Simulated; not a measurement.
System: tetragonal perovskite PbTiO3. Method: BLYP (plane waves, PAW).

Numerical settings: plane-wave cutoff 520 eV, 10×10×8 k mesh (along the axes of the cell as run), Fermi–Dirac smearing 0.01 eV, no spin polarisation, scalar-relativistic PAW data made under PBE.

Shape and atoms are relaxed at each volume.

Pressure at four volumes; x = ln(V/15.032 Å³). One pressure is withheld.

| V (Å³/atom) | x | P (GPa) |
|---|---|---|
| 14.431 | -0.0408 | ? |
| 14.731 | -0.0202 | 0.99 |
| 15.032 | 0.0000 | -0.01 |
| 15.633 | 0.0392 | -1.64 |

### Question
Pass a parabola P(x) through the three rows shown, estimate the bulk modulus and its pressure derivative near zero pressure, and predict the withheld pressure.

### Answer
Slopes between the rows: (-0.01 − (0.99))/(0.0000 − (-0.0202)) = -49.50 and (-1.64 − (-0.01))/(0.0392 − (0.0000)) = -41.58 GPa. Their difference over the span 0.0594 is c = 7.92/0.0594 = 133.3 GPa, so P(x) = 0.99 + (-49.50)(x − (-0.0202)) + 133.3 (x − (-0.0202))(x − (0.0000)). At the middle row B = −dP/dx = −[-49.50 + 133.3 × 0.0202] = 46.8 GPa, and B′ = dB/dP = 2c/B = 5.7. At x = -0.0408 the parabola gives 2.12 GPa; the run gives 2.09 GPa. The Birch–Murnaghan fit to the energies at all volumes has B0 = 46.5 GPa and B′ = 5.1.

Note: the cell is over a tenth larger than the published one: the level's own overestimate first of all, though another phase or state, or a fault of the published cell, is possible; the bulk modulus comes from volumes at which shape and atoms were relaxed.

Spin–orbit coupling is not included; it can shift volumes and moduli of such heavy elements.

The program is a first-principles code.
